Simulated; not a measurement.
A geometry from early in the relaxation of the (011) surface of MnP-type NiSi in its 1x1 cell (cut with top plane 2 Ni, bottom plane 2 Ni), outermost plane spacing 0.36 Å in the ideal cut (one of several cuts of this face), with 4 Ni a cell over the bulk's ratio.

Host crystal: MnP-type NiSi, a metal or without a clear band gap (PBE).

```yaml
crystal:
  lattice:
    - [5.17513, 0.00000, 0.00000]
    - [0.00000, 6.54809, 0.00000]
    - [0.00000, 0.00000, 28.00000]
  atoms:
    - { symbol: Ni, position: [0.00810, 0.92730, 0.28752] }
    - { symbol: Ni, position: [0.49190, 0.42730, 0.28752] }
    - { symbol: Ni, position: [0.50810, 0.83653, 0.30022] }
    - { symbol: Ni, position: [0.99190, 0.33653, 0.30022] }
    - { symbol: Si, position: [0.17917, 0.63637, 0.32825] }
    - { symbol: Si, position: [0.32083, 0.13637, 0.32825] }
    - { symbol: Si, position: [0.67917, 0.39129, 0.36256] }
    - { symbol: Si, position: [0.82083, 0.89129, 0.36256] }
    - { symbol: Ni, position: [0.00810, 0.19113, 0.39058] }
    - { symbol: Ni, position: [0.49190, 0.69113, 0.39058] }
    - { symbol: Ni, position: [0.50810, 0.10037, 0.40329] }
    - { symbol: Ni, position: [0.99190, 0.60036, 0.40329] }
    - { symbol: Si, position: [0.17917, 0.90020, 0.43131] }
    - { symbol: Si, position: [0.32083, 0.40020, 0.43131] }
    - { symbol: Si, position: [0.67917, 0.65513, 0.46562] }
    - { symbol: Si, position: [0.82083, 0.15513, 0.46562] }
    - { symbol: Ni, position: [0.00810, 0.45496, 0.49365] }
    - { symbol: Ni, position: [0.49190, 0.95496, 0.49365] }
    - { symbol: Ni, position: [0.50810, 0.36420, 0.50635] }
    - { symbol: Ni, position: [0.99190, 0.86420, 0.50635] }
    - { symbol: Si, position: [0.17917, 0.16403, 0.53438] }
    - { symbol: Si, position: [0.32083, 0.66403, 0.53438] }
    - { symbol: Si, position: [0.67917, 0.91896, 0.56869] }
    - { symbol: Si, position: [0.82083, 0.41896, 0.56869] }
    - { symbol: Ni, position: [0.00810, 0.71879, 0.59671] }
    - { symbol: Ni, position: [0.49190, 0.21879, 0.59671] }
    - { symbol: Ni, position: [0.50810, 0.62803, 0.60942] }
    - { symbol: Ni, position: [0.99190, 0.12803, 0.60942] }
    - { symbol: Si, position: [0.17917, 0.42786, 0.63744] }
    - { symbol: Si, position: [0.32083, 0.92786, 0.63744] }
    - { symbol: Si, position: [0.67917, 0.18279, 0.67175] }
    - { symbol: Si, position: [0.82083, 0.68279, 0.67175] }
    - { symbol: Ni, position: [0.00810, 0.98262, 0.69977] }
    - { symbol: Ni, position: [0.49190, 0.48262, 0.69977] }
    - { symbol: Ni, position: [0.50810, 0.89186, 0.71248] }
    - { symbol: Ni, position: [0.99190, 0.39186, 0.71248] }
```

Model: 36-atom slab, Ni20Si16, 11.9 Å thick at the start, 7x6x1 mesh, Fermi-Dirac 0.1 eV, dipole correction, one frame; held to the start's symmetry, so lower structures may exist; no spin (magnetic order not tried), no spin-orbit, no U.

Problem. Which of the free atoms feel forces over three tenths of the largest in PBE run with an electronic-structure code, and what are they?

Solution. 

| atom | Fx (eV/Å) | Fy | Fz |
|---|---|---|---|
| Ni1 | 0.16 | -0.21 | 1.33 |
| Ni2 | -0.16 | -0.21 | 1.33 |
| Ni35 | 0.16 | 0.21 | -1.33 |
| Ni36 | -0.16 | 0.21 | -1.33 |
| Si5 | 0.02 | -0.17 | -1.28 |
| Si6 | -0.02 | -0.17 | -1.28 |
| Si31 | 0.02 | 0.17 | 1.28 |
| Si32 | -0.02 | 0.17 | 1.28 |
| Si7 | 0.14 | 0.09 | -1.07 |
| Si8 | -0.14 | 0.09 | -1.07 |
| Si29 | 0.14 | -0.09 | 1.07 |
| Si30 | -0.14 | -0.09 | 1.07 |
| Ni3 | 0.24 | 0.24 | 0.77 |
| Ni4 | -0.24 | 0.24 | 0.77 |
| Ni33 | 0.24 | -0.24 | -0.77 |
| Ni34 | -0.24 | -0.24 | -0.77 |
